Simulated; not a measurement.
Take K in the bcc (W type) structure (space group Im-3m, No. 229; a = 5.2795 Å) as the base.

The other end (x = 1) is Cs in the bcc (W type) structure (space group Im-3m, No. 229): 116.58 Å³/atom, gap zero.

Level of theory: PBE (PAW, no spin-orbit coupling), earlier PAW set.

Before the change:

```
Property           Result
---------------  --------
Volume per atom  73.58 Å³
```

The change: Cs replaces 50.0 % of the K, ordered in a cell of 4 atoms (starting symmetry Fd-3m) and fully relaxed.

Starting cell:

```xyz
4
Lattice="-5.7505 -5.7505 0.0000 -5.7505 0.0000 -5.7505 0.0000 -5.7505 -5.7505" Properties=species:S:1:pos:R:3 pbc="T T T"
Cs     0.0000     0.0000     0.0000
Cs    -2.8753    -2.8753    -2.8753
K     -5.7505    -5.7505    -5.7505
K     -8.6258    -8.6258    -8.6258
```

### Question
What does the calculation give for the volume per atom after the change?

### Answer
The volume per atom increases by 18.52 Å³ to 92.10 Å³.

Each cell is one ordered arrangement of few atoms, which overstates ordering effects compared with a random alloy. No phonon test of stability was made. All final runs are without spin polarisation.
